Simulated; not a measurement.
A self-consistent single point of CdCu₂SnTe₄ (I-42m, 8 atoms in the cell) with the unnamed code

Computed with LDA (PW92), PAW files made with PBE (plane waves; the unnamed code).

Input as run:

Unnamed-code input:
```yaml
crystal:
  lattice:
    - [-3.199271, 3.199271, 6.375723]
    - [3.199271, -3.199271, 6.375723]
    - [3.199271, 3.199271, -6.375723]
  atoms:
    - { symbol: Cd, position: [0.000000, 0.000000, 0.000000] }
    - { symbol: Cu, position: [0.750000, 0.250000, 0.500000] }
    - { symbol: Cu, position: [0.250000, 0.750000, 0.500000] }
    - { symbol: Sn, position: [0.500000, 0.500000, 0.000000] }
    - { symbol: Te, position: [0.890420, 0.393900, 0.000000] }
    - { symbol: Te, position: [0.606100, 0.606100, 0.496520] }
    - { symbol: Te, position: [0.393900, 0.890420, 0.000000] }
    - { symbol: Te, position: [0.109580, 0.109580, 0.503480] }
kpoints:
  mp_grid: { grid: [5, 5, 5] }
hamiltonian:
  xc: lda
  pseudopotentials: { paw: { folder: ./paw }, kind: paw }
scf:
  occupations: { method: gaussian, width: 0.0147 Ry }
output:
  forces: true
  eigenvalues: true
  stress: true
```

Output, abridged:

```
WARN basis.ecutwfc = 420 eV, the default
WARN dft: RAYON_NUM_THREADS=1 ignored (pool sized by the plan → 1); use --threads N
Pseudopotentials: kind: paw
Pseudopotential: Cd, paw, valence charge 20
Pseudopotential: Cu, paw, valence charge 19
Pseudopotential: Sn, paw, valence charge 14
Pseudopotential: Te, paw, valence charge 16
Crystal: 8 atoms, lattice volume = 261.031 Å³
Basis set: ecut = 420 eV, 5029 PW (Γ)
Bands: 82, of which v1, the nominal top of the filled ones, is band 68 counted from 1 (67 counted from 0)
Symmetry: 8 space group operations
Space group: I-42m (ITA 121), of the structure as read, at distance tolerance 6.4e-5 Å
k-points: 18 of 125 (time reversal used)
PAW frozen core: Cd, regenerated for the run's functional, and the local potential with it
PAW frozen core: Cu, regenerated for the run's functional, and the local potential with it
PAW frozen core: Sn, regenerated for the run's functional, and the local potential with it
PAW frozen core: Te, regenerated for the run's functional, and the local potential with it
Initial density: superposition of atomic densities (chi_scale 0.1, normalization cell, long waves kept (reshape's long-wave potential 0.02 eV rms))
Initial wavefunctions: pseudopotential atomic-orbital guess
Eigensolver: davidson
Functional: x = slater, c = lda
SCF iter   1: F=—  HF=-54419.577693 eV  |F-HF|=—  |Δ(HF+E_count)|=         —  Δρ=5.44e-2  dr2=5.39e0  ethr=3.10e-3  ⟨swp⟩=8.6  Hψ=6113  notcnv=0
all-band conjugate gradients solve this SCF's bands
preconditioner: auto → LDOS
SCF iter   2: F=—  HF=-54419.936663 eV  |F-HF|=—  |Δ(HF+E_count)|=   3.59e-1  Δρ=4.71e-2  dr2=3.70e0  ethr=3.10e-3  ⟨swp⟩=3.0  Hψ=3200  notcnv=0  defer=111
preconditioner: auto → none
SCF iter   3: F=—  HF=-54418.655041 eV  |F-HF|=—  |Δ(HF+E_count)|=    1.28e0  Δρ=4.93e-3  dr2=1.20e-1  ethr=2.72e-3  ⟨swp⟩=3.0  Hψ=3135  notcnv=0  defer=108
SCF iter   4: F=—  HF=-54418.700713 eV  |F-HF|=—  |Δ(HF+E_count)|=   4.57e-2  Δρ=1.58e-2  dr2=5.73e-1  ethr=8.82e-5  ⟨swp⟩=2.0  Hψ=3001  notcnv=0  defer=106
SCF iter   5: F=—  HF=-54418.627976 eV  |F-HF|=—  |Δ(HF+E_count)|=   7.27e-2  Δρ=1.16e-3  dr2=2.33e-3  ethr=8.82e-5  ⟨swp⟩=2.0  Hψ=2540  notcnv=0  defer=106
SCF iter   6: F=—  HF=-54418.627634 eV  |F-HF|=—  |Δ(HF+E_count)|=   3.42e-4  Δρ=3.69e-4  dr2=2.09e-4  ethr=1.72e-6  ⟨swp⟩=2.9  Hψ=3064  notcnv=0  defer=106
SCF iter   7: F=—  HF=-54418.627636 eV  |F-HF|=—  |Δ(HF+E_count)|=   2.08e-6  Δρ=1.33e-4  dr2=2.44e-5  ethr=1.54e-7  ⟨swp⟩=2.0  Hψ=2432  notcnv=0  defer=106
SCF iter   8: F=—  HF=-54418.627576 eV  |F-HF|=—  |Δ(HF+E_count)|=   5.97e-5  Δρ=4.00e-5  dr2=2.59e-6  ethr=1.80e-8  ⟨swp⟩=2.0  Hψ=1863  notcnv=0  defer=106
SCF iter   9: F=—  HF=-54418.627576 eV  |F-HF|=—  |Δ(HF+E_count)|=   3.59e-9  Δρ=1.21e-5  dr2=1.65e-7  ethr=1.91e-9  ⟨swp⟩=2.0  Hψ=1877  notcnv=0  defer=106
SCF iter  10: F=-54418.627576 eV  HF=-54418.627576 eV  |F-HF|=6.44e-9  |Δ(HF+E_count)|=   1.58e-8  Δρ=2.71e-6  dr2=1.11e-8  ethr=7.35e-11  ⟨swp⟩=13.6  Hψ=7477  notcnv=0
SCF 1 converged in 10 iterations: F = -54418.627576 eV  dr2 = 1.11e-8
SCF converged after 10 iterations
Free energy (F): -54418.627576 eV
Harris-Foulkes:  -54418.627576 eV  (|F-HF|=6.44e-9)
Internal energy: -54418.607975 eV  (E = F + TS)
E sigma→0 (E₀):  -54418.617776 eV
Entropy (-TS):   -0.019601 eV (-2.450 meV/atom)
Fermi energy:    6.982204 eV
--- Per-component energies (eV) ---
  E_band       = -2879.988886
  E_kinetic    = 1818.554243
  E_local      = -25637.660460  (includes V_loc(G=0)·N_el)
  E_nonlocal   = 2363.716243
  E_hartree    = 11707.939217
  E_xc         = -898.119865
  E_vxc        = -855.440183  (∫ρ·V_xc dr)
  E_paw        = -29767.241262  (= ΣΔE_a)
  E_vpaw       = -3985.042867  (= ΣTr[D̂ρ^β])
  E_aug_tail   = 0.002661  (compensation charges beyond the density's cutoff)
  E_ewald      = -14010.604104
  E_core_change = 4.805351  (= ΣΔE_core)
  E_smearing   = -0.019601  (= −TS)
  E_closure    = -0.000000  (closes the sum)
  Σ components = -54418.627576   (vs F -54418.627576, Δ=0.00e0)
--- Forces (eV/Å), atoms counted from 1 ---
  atom   1  Cd     0.00000000    -0.00000000     0.00000000
  atom   2  Cu     0.00000000     0.00000000     0.00000000
  atom   3  Cu     0.00000000     0.00000000    -0.00000000
  atom   4  Sn     0.00000000    -0.00000000     0.00000000
  atom   5  Te    -0.01916540     0.01916540     0.04935764
  atom   6  Te     0.01916540     0.01916540    -0.04935764
  atom   7  Te     0.01916540    -0.01916540     0.04935764
  atom   8  Te    -0.01916540    -0.01916540    -0.04935764
  max |Σ_I F_I| component: 1.42e-16 eV/Å
--- Stress (GPa, compression-positive) ---
       -5.412532      -0.000000       0.000000
       -0.000000      -5.412532       0.000000
        0.000000       0.000000      -5.519831
  P = ⅓ Tr σ = -5.4483 GPa (-54.483 kbar)
  The stress holds the Pulay correction. Without it, at fixed plane waves, as pw.x and ABINIT print it: P = -5.4834 GPa
--- Band table (eV; the first three rows and the last of 18) ---
  k-point 0: bands = ["-104.0447", "-104.0447", "-95.3225", "-61.9039", "-61.9039", "-61.9038", "-61.9038", "-61.8295", "-61.8295", "-56.4597", "-56.4535", "-56.4535", "-29.7344", "-29.7336", "-29.7336", "-29.7336", "-29.7075", "-29.7072", [...]
  k-point 1: bands = ["-104.0448", "-104.0448", "-95.3225", "-61.9039", "-61.9039", "-61.9039", "-61.9039", "-61.8295", "-61.8295", "-56.4597", "-56.4535", "-56.4535", "-29.7343", "-29.7338", "-29.7337", "-29.7336", "-29.7074", "-29.7071", [...]
  k-point 2: bands = ["-104.0448", "-104.0448", "-95.3225", "-61.9039", "-61.9039", "-61.9039", "-61.9039", "-61.8295", "-61.8295", "-56.4597", "-56.4535", "-56.4535", "-29.7340", "-29.7339", "-29.7338", "-29.7337", "-29.7073", "-29.7073", [...]
  k-point 17: bands = ["-104.0448", "-104.0448", "-95.3225", "-61.9039", "-61.9039", "-61.9039", "-61.9039", "-61.8295", "-61.8295", "-56.4597", "-56.4535", "-56.4535", "-29.7346", "-29.7337", "-29.7337", "-29.7334", "-29.7075", "-29.7071", [...]
```

The run converged in 10 iterations.

The starting cell comes from a database of computed structures (which also holds hypothetical and non-ambient phases and stackings), without a prior relaxation at this level. Its lattice was rescaled by a random factor within 2.5 % of one. Spin-orbit coupling is off. Spin polarisation is off. With a pressure of about -5 GPa the cell is away from its equilibrium volume at this level. The unnamed code's pressure includes its estimate of the finite-basis (Pulay) stress. The run gives no clean gap (levels at the Fermi energy touch, overlap or are partly filled at this smearing), which alone does not show that the compound is a metal.

Cost on one core of a shared machine: roughly 30 s.
